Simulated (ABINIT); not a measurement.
Checking a run of ABINIT on Ta (Fm-3m, 1 atom in the cell). The aim is a self-consistent single point with DFT, LDA (PW92), plane waves, norm-conserving pseudopotentials (PseudoDojo nc-sr-04 LDA standard).

Cell that was meant: a = 2.9840 Å, b = 2.9840 Å, c = 2.9840 Å, α = 60.00°, β = 60.00°, γ = 60.00°.

Part of the input:

```
nshiftk 1
shiftk 0 0 0
nstep 100
toldfe 0.01
prtwf 0
prtden 0
enunit 1
```

Output, abridged:

```
 Symmetries : space group Fm -3 m (#225); Bravais cF (face-center cubic)

 -outvars: echo values of preprocessed input variables --------
   [... lines left out ...]
 Unit cell volume ucvol=  1.2678678E+02 bohr^3
 Angles (23,13,12)=  6.00000000E+01  6.00000000E+01  6.00000000E+01 degrees

 getcut: wavevector=  0.0000  0.0000  0.0000  ngfft=  30  30  30
         ecut(hartree)=     28.995   => boxcut(ratio)=   2.19725

12 -1012 3 -1 1432                            pspcod,pspxc,lmax,lloc,mmax
     nproj     2     2     2     2

   2.81487221E+02                                ecore*ucvol(ha*bohr**3)

_setup2: Arith. and geom. avg. npw (full set) are     945.314     945.301
--- !BeginCycle
solver: {iscf: 7, nstep: 100, nline: 4, wfoptalg: 0, }
tolerances: {toldfe: 1.00E-02, }
...

     iter   Etot(hartree)      deltaE(h)  residm     vres2
 ETOT  1  -65.131927527358    -6.513E+01 1.784E-01 2.105E+01
 ETOT  2  -65.151279434118    -1.935E-02 2.590E-02 1.304E+00
 ETOT  3  -65.151549250656    -2.698E-04 4.317E-03 1.874E-04
 ETOT  4  -65.151549389490    -1.388E-07 4.852E-02 7.397E-06
 At SCF step    4, etot is converged :
  for the second time, diff in etot=  1.388E-07 < toldfe=  1.000E-02

 Cartesian components of stress tensor (hartree/bohr^3)
  sigma(1 1)=  4.04879866E-04  sigma(3 2)=  0.00000000E+00
  sigma(2 2)=  4.04879866E-04  sigma(3 1)=  0.00000000E+00
  sigma(3 3)=  4.04879866E-04  sigma(2 1)=  0.00000000E+00

 ----iterations are completed or convergence reached----

 reduced coordinates (array xred) for    1 atoms
       0.000000000000      0.000000000000      0.000000000000
 cartesian forces (eV/Angstrom) at end:
    1     -0.00000000000000    -0.00000000000000    -0.00000000000000
 frms,max,avg= 0.0000000E+00 0.0000000E+00   0.000E+00  0.000E+00  0.000E+00 e/A
 length scales=  5.638925048475  5.638925048475  5.638925048475 bohr
   [... lines left out ...]
 Fermi (or HOMO) energy (eV) =  12.93632   Average Vxc (eV)= -13.13775
total_energy        : -6.51515493894900E+01
   [... lines left out ...]
total_energy_eV     : -1.77286381951116E+03
band_energy         : -6.70986287632200E+00
...

-Cartesian components of stress tensor (GPa)         [Pressure= -1.1912E+01 GPa]
- sigma(1 1)=  1.19119749E+01  sigma(3 2)=  0.00000000E+00
- sigma(2 2)=  1.19119749E+01  sigma(3 1)=  0.00000000E+00
- sigma(3 3)=  1.19119749E+01  sigma(2 1)=  0.00000000E+00

 Calculation completed.
```

Task: Is this run sound? If not, what is wrong?

Result: The results can be used. The input holds a convergence threshold that is too loose, which can do harm: a loop that stops early leaves an energy error of second order in the density error, but errors of first order in forces and stress. Here it did none. The run converged in 4 iterations, and against the sound input the free energy stays essentially unchanged (within 1 meV/atom) and the pressure hardly changes (-11.88 to -11.91 GPa).

An input that runs soundly differs in these lines (not the only fix; some lines may just follow from the change or write a value another way):
```diff
-toldfe 0.01
+toldfe 1.0e-09
```

With that input, the run converged in 7 iterations: free energy E − TS -1772.86 eV; Fermi level (on the code's own zero) 12.94 eV; pressure -11.88 GPa (DFT, LDA (PW92), plane waves, norm-conserving pseudopotentials (PseudoDojo nc-sr-04 LDA standard)).

On the sound input: the starting cell comes from a database of published, mostly measured structures (it also holds non-ambient and calculated ones), without a prior relaxation at this level. It is fcc tantalum, not the stable bcc phase. Spin polarisation is off. With a pressure of about -12 GPa the cell is away from its equilibrium volume at this level.
